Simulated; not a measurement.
The reference is GaS in the beta-GaS type structure (space group P6_3/mmc, No. 194; layered, stacked along the Cartesian z axis).

```
CELL_PARAMETERS angstrom
      3.53420     0.00000     0.00000
     -1.76710     3.06071     0.00000
      0.00000     0.00000    15.03891
ATOMIC_POSITIONS crystal
  Ga 0.33333 0.66667 0.66956
  Ga 0.66667 0.33333 0.16956
  Ga 0.66667 0.33333 0.33044
  Ga 0.33333 0.66667 0.83044
  S  0.33333 0.66667 0.09695
  S  0.66667 0.33333 0.59695
  S  0.66667 0.33333 0.90305
  S  0.33333 0.66667 0.40305
```

Cartesian axes are those of the cell as printed.

Levels (PAW): PBEsol-D3(BJ) (420 eV, without spin-orbit coupling); HSE06 (420 eV, no spin-orbit coupling).

Its gap is 1.29 eV with PBEsol-D3(BJ) and 2.09 eV with HSE06.

The change: uniaxial strain ε_xx = +5.80 %, all other strain components held at zero; the atoms relax in the strained cell.

With PBEsol-D3(BJ) the gap becomes 0.90 eV.

If the HSE06 correction stayed the same, what would the HSE06 gap be, and what does the HSE06 run give?

A rigid correction of +0.80 eV gives 1.70 eV. The HSE06 run gives 1.71 eV, so the two effects roughly add.

Single points use the geometry relaxed with PBEsol-D3(BJ). HSE06 was sampled on its mesh, a few special points and the semilocal edge points, so its gap is an upper bound. No phonon test of stability was made.
